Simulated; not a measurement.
**Worked sum: formation energy of MgS (zinc blende, F-43m) from the elements**

This concerns the formation energy of MgS (zinc blende, F-43m) from the elements. Reaction: S (Fddd) + Mg (hcp) → MgS (zinc blende). The sign is products less reactants. The value is per atom of the solid.

MgS (zinc blende, F-43m), 2 atoms in the cell. Conventional cell: a = 5.626 Å, b = 5.626 Å, c = 5.626 Å, α = 90.00°, β = 90.00°, γ = 90.00°.

Method: PAW, neutral cells at 0 K with nuclei at rest, on structures from PBE+D3(BJ). The program runs with its default PAW set. Other levels take these structures. The lattices are those relaxed with PBE+D3(BJ), so at other levels the solids can be strained, which adds to the spread. Larger cells are relaxed from a start prepared with the learned potential CHGNet, on a coarser mesh till forces fall under 0.03 eV/Å, which some starts already meet. A dispersion term (D3(BJ), or D4 for r2SCAN) was computed beside these levels and is taken off wherever the name lacks it.

Total energies of the cells in eV, at zero smearing width. They compare only within one column; the weights balance every element.

```csv
cell,atoms,weight,PBE,PBEsol
MgS (zinc blende),2,+32,-2828.70920,-2799.76051
S (Fddd),32,−1,-28864.72933,-28316.48230
Mg (hcp),2,−16,-3847.59020,-3824.09632
```

PBE: 32 × (-2828.70920) − (-28864.72933) − 16 × (-3847.59020) = -92.522 eV; dividing by 64 atoms gives -1.45 eV/atom.

PBEsol: 32 × (-2799.76051) − (-28316.48230) − 16 × (-3824.09632) = -90.313 eV; dividing by 64 atoms gives -1.41 eV/atom.

What follows from the PBE value: A formula unit of MgS has 2 atoms, so it forms with -1.4457 × 2 = -2.891 eV, or -278.9 kJ/mol at 96.485 kJ/mol per eV.
